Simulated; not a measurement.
## Quick settings and what they miss: Mo2WS6 (Cm, 9 atoms in the cell)

Self-consistent single point. The cell holds a film of three layers with a wide vacuum above it, not a bulk crystal, so pressures are averaged over the vacuum too.

```xyz
9
Lattice="2.7124 -1.5660 0.0000 2.7124 1.5660 0.0000 -0.0289 0.0000 27.4445" Properties=species:S:1:pos:R:3 pbc="T T T"
Mo     1.8076     0.0000     3.1770
Mo     3.6058     0.0000     9.5307
W      1.7895     0.0000    15.8605
S      1.7976     0.0000    11.0571
S      3.6158     0.0000     1.6511
S      3.5979     0.0000    14.3260
S      3.6159     0.0000     4.7034
S      3.5980     0.0000    17.3949
S      1.7974     0.0000     8.0045
```

Method of the run: LDA (PW92), PAW files made with PBE (plane waves).

Base settings: basis.ecutwfc = 420 eV; kpoints.mp_grid.grid = 10 10 1; hamiltonian.xc = lda; hamiltonian.pseudopotentials = {kind: paw} (the program's default PAW files); scf.occupations.method = gaussian; scf.occupations.width = 0.05 eV.

Tight run (finer mesh or higher cutoff; not a proven limit): basis.ecutwfc: 420 eV → 590 eV; kpoints.mp_grid.grid: 10 10 1 → 14 14 2; scf.convergence.dr2_threshold: default (1e-07 eV) → 1e-09 eV. It gave top of the valence band (on the code's own zero) 5.63 eV; gap on the k-point mesh 1.21 eV; pressure 1.25 GPa; largest force (vector length) 0.599 eV/Å.

Quick runs, as changes from the base:
- A: the base itself
- B: basis.ecutwfc: 420 eV → 335 eV; kpoints.mp_grid.grid: 10 10 1 → 2 2 2; kpoints.mp_grid.shift: default → 0.5 0.5 0.5
- C: basis.ecutwfc: 420 eV → 335 eV; kpoints.mp_grid.grid: 10 10 1 → 6 6 6; scf.occupations.method: gaussian → fermi_dirac; scf.occupations.width: 0.05 eV → 0.2 eV
- D: basis.ecutwfc: 420 eV → 210 eV; kpoints.mp_grid.grid: 10 10 1 → 2 2 2
- E: basis.ecutwfc: 420 eV → 250 eV; kpoints.mp_grid.grid: 10 10 1 → 6 6 6; scf.convergence.dr2_threshold: default (1e-07 eV) → 0.001 eV
- F: basis.ecutwfc: 420 eV → 250 eV; kpoints.mp_grid.grid: 10 10 1 → 1 1 1; scf.occupations.method: gaussian → fermi_dirac; scf.occupations.width: 0.05 eV → 0.272 eV; kpoints.mp_grid.shift: default → 0.5 0.5 0.5

Energies are extrapolated to zero smearing width, which holds to low order in the width alone.

Dashes: time of B, D, F, under 30 s; gap of F, left out as unsure on this mesh or at this smearing.

Gaps are read on each run's own mesh, which may miss the band edges. The tight run's 14 × 14 mesh misses the K point, which the 6 × 6 meshes of C and E hold, so the tight gap is no limit and a smaller gap in C or E is not simply an error of theirs.

The count of work is k-points × plane waves × bands × iterations; it is no time. Core times come from one kind of shared machine and are given to one figure; runs under 30 s give none.

Pressures in the table are the program's without its Pulay estimate, at a fixed set of plane waves; the tight run's value above holds the estimate.

The starting cell comes from a database of computed structures (which also holds hypothetical and non-ambient phases and stackings), without a prior relaxation at this level. Its lattice was rescaled by a random factor within 2.5 % of one. Spin-orbit coupling is off.

```tsv
run	energy less tight (meV/atom)	pressure less tight (GPa)	largest miss in a force vector (eV/Å)	gap on the mesh less tight (eV)	count of work / tight	core time / tight (rough)
A	1.1	-0.02	0.001	0.068	0.13	0.1
B	-109.9	-1.25	1.059	1.322	0.0098	–
C	10.2	-0.36	0.009	-0.056	0.25	0.3
D	1201.2	-25.32	0.377	0.298	0.0091	–
E	230.2	-8.72	0.019	-0.103	0.074	0.2
F	291.8	-6.55	1.759	–	0.0022	–
```

Among the runs at the tight run's level, the energy misses run in size from 1.1 to 1201.2 meV/atom.

Keys are those of the program.
